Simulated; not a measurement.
Consider this model of amorphous Si48H6 on silicon (110). Atoms 1 to 48 are the crystal's; the lateral cell is the crystal's, and c was relaxed.

```
HSi16
1.0
   10.93973     0.00000     0.00000
    0.00000     7.73556     0.00000
    0.00000     0.00000    23.88536
Si H
96 6
Direct
  0.36956   0.96623   0.01030
  0.99515   0.21603   0.01309
  0.35876   0.47152   0.00622
  0.99341   0.72527   0.01136
  0.86772   0.97117   0.01235
  0.48868   0.22147   0.00636
  0.87671   0.47089   0.01573
  0.49125   0.71425   0.01198
  0.25037   0.97238   0.09340
  0.12319   0.21847   0.09288
  0.24363   0.47086   0.09047
  0.12385   0.72546   0.09109
  0.73886   0.97359   0.09036
  0.61580   0.22498   0.08848
  0.74451   0.47216   0.09302
  0.61818   0.72048   0.09133
  0.37241   0.97389   0.17623
  0.99693   0.22022   0.17298
  0.36932   0.47176   0.17215
  0.99907   0.72789   0.17243
  0.86943   0.97363   0.16963
  0.49604   0.22400   0.17117
  0.87807   0.47384   0.17105
  0.49470   0.72067   0.17167
  0.24767   0.98278   0.25927
  0.11790   0.22674   0.25576
  0.24337   0.47465   0.25349
  0.12485   0.72902   0.25533
  0.74735   0.96950   0.25047
  0.62838   0.22708   0.24991
  0.75682   0.46959   0.25108
  0.62835   0.71350   0.24845
  0.39526   0.98660   0.33412
  0.99745   0.21708   0.33871
  0.36357   0.47736   0.33597
  0.00287   0.71729   0.33723
  0.87685   0.96692   0.32960
  0.50693   0.24809   0.33102
  0.87213   0.47529   0.33465
  0.49524   0.72154   0.32430
  0.20910   0.92201   0.45937
  0.12374   0.18714   0.42208
  0.24767   0.44100   0.42380
  0.09741   0.67348   0.42816
  0.73546   0.99864   0.40119
  0.63773   0.26721   0.41077
  0.74754   0.53458   0.41467
  0.59758   0.76369   0.40749
  0.51463   0.16650   0.48527
  0.79214   0.57845   0.55566
  0.57218   0.85909   0.85405
  0.38176   0.19402   0.56480
  0.97823   0.18953   0.49540
  0.11582   0.21511   0.93172
  0.60929   0.25890   0.92461
  0.24023   0.76654   0.62070
  0.78482   0.82924   0.61061
  0.84463   0.61559   0.79499
  0.09416   0.48895   0.71860
  0.93382   0.99251   0.65418
  0.22082   0.47927   0.92583
  0.33097   0.49601   0.59151
  0.86795   0.11383   0.81911
  0.28047   0.14346   0.79453
  0.07838   0.78440   0.68546
  0.04995   0.16204   0.58996
  0.51533   0.46922   0.86907
  0.58125   0.87786   0.61873
  0.90090   0.65795   0.47525
  0.21904   0.99374   0.55649
  0.33467   0.09744   0.70060
  0.50722   0.15129   0.64607
  0.60283   0.68209   0.92956
  0.09426   0.73770   0.92374
  0.82133   0.16618   0.72098
  0.66214   0.11749   0.84289
  0.19458   0.31135   0.65017
  0.28481   0.69758   0.78937
  0.41663   0.93405   0.43344
  0.13090   0.90571   0.77488
  0.69166   0.06178   0.54657
  0.40328   0.45970   0.49627
  0.97214   0.84140   0.83786
  0.84309   0.95468   0.48381
  0.23947   0.96281   0.93048
  0.65436   0.36131   0.67300
  0.98334   0.48357   0.62148
  0.49969   0.60046   0.64709
  0.90061   0.39458   0.85797
  0.36870   0.78555   0.70244
  0.63047   0.62092   0.80129
  0.31290   0.43126   0.83667
  0.87904   0.45532   0.71135
  0.36336   0.91636   0.84941
  0.78962   0.30396   0.59916
  0.76388   0.46856   0.93359
  0.89214   0.33925   0.48595
  0.66448   0.59342   0.52877
  0.03000   0.45405   0.86893
  0.59539   0.21225   0.79688
  0.79415   0.97399   0.95886
  0.57698   0.61271   0.74324
```

These are PBE, scalar-relativistic without spin-orbit coupling (plane waves to 420 eV, PAW) values and carry that method's errors.

The film was packed at random, melted and quenched on the CHGNet potential while the crystal's atoms were held, annealed with the faces free, and all was then relaxed with DFT. The hot cell started wider than the set density and was brought back towards it in steps. It is the lowest in DFT energy of 4 quenches. It is a model cell: composition and starting density were chosen by hand. No dispersion term was used.

Bonds are counted up to Si-Si 2.72 Å, Si-H 1.74 Å, H-H 0.90 Å.

### Question
Which bonds join crystal and film, and how many per nm² of interface (two interfaces a cell)?

### Answer
Si-Si: 17 (10.0 per nm²), Si-H: 1 (0.6 per nm²).

### Question
Give the coordination and bond lengths of the film's atoms.

### Answer

| Quantity | Value |
|---|---|
| Mean coordination of Si | 4.12 (1 with 3, 40 with 4, 7 with 5) |
| Mean coordination of H | 1.00 (6 with 1) |
| Mean Si-Si bond | 2.413 Å (spread 0.090 Å) |
| Mean Si-H bond | 1.516 Å (spread 0.013 Å) |
| Bond angle at Si | mean 106.4°, spread 19.3° |
